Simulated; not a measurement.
Consider BN (space group P6_3/mmc, No. 194; a = 2.506 Å, c = 6.615 Å; layered, stacked along the Cartesian z axis). Axes: x lies along a and z along c of the hexagonal cell.

Computed with PBE-D3(BJ), no spin-orbit coupling.

Strains are applied to the cell and any free atomic positions relax; under biaxial strain the out-of-plane vector relaxes too.

One change was made to it. Results:

| quantity | base | after |
|---|---|---|
| pressure (mean of the normal stresses, compression positive) | 0.00 GPa | 25.26 GPa |
| band gap | 4.24 eV | 4.39 eV |
| gap character | indirect, k = (0.267, 1/3, 0) in the run's primitive reciprocal basis → M | indirect, between the same k-points as in the base |

Q: Which change produced these results?
A) biaxial strain −2.40 %, plane normal [001], relaxed out of plane
B) biaxial strain −0.60 %, plane normal [001], relaxed out of plane
C) biaxial strain −3.00 %, plane normal [001], relaxed out of plane
D) biaxial strain −1.80 %, plane normal [001], relaxed out of plane

A: C, biaxial strain −3.00 %, plane normal [001], relaxed out of plane. For comparison, the pressure in the other runs: biaxial strain −2.40 %, plane normal [001], relaxed out of plane gives 19.55 GPa; biaxial strain −0.60 %, plane normal [001], relaxed out of plane gives 4.44 GPa; biaxial strain −1.80 %, plane normal [001], relaxed out of plane gives 14.20 GPa.

Whether these cells are dynamically stable was not tested.
